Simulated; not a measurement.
Start from Na in the bcc (W type) structure (space group Im-3m, No. 229; relaxed with 0.1 eV smearing).

```yaml
crystal:
  lattice:
    - [-2.08673, 2.08673, 2.08673]
    - [2.08673, -2.08673, 2.08673]
    - [2.08673, 2.08673, -2.08673]
  atoms:
    - { symbol: Na, position: [0.00000, 0.00000, 0.00000] }
```

Cartesian axes are those of the cell as printed.

The values are results of DFT with PBEsol, PAW potentials and a 420 eV plane-wave cutoff, no spin-orbit coupling, not measurements.

Perturbation: an isotropic linear strain of −1.50 %, atoms relaxed at fixed cell.

**Question.** Predict the stress tensor and what it implies for the stiffness.

**Answer.** Stress of the strained cell less that of the base (GPa, compression positive):
```
    0.4     0.0     0.0
    0.0     0.4     0.0
    0.0     0.0     0.4
```

Then B = −ΔP/(ΔV/V₀) with ΔV/V₀ = -0.0443 gives secant stiffness values (nonlinear terms included at this strain): B ≈ 8.7 GPa.

No phonon test of stability was made.
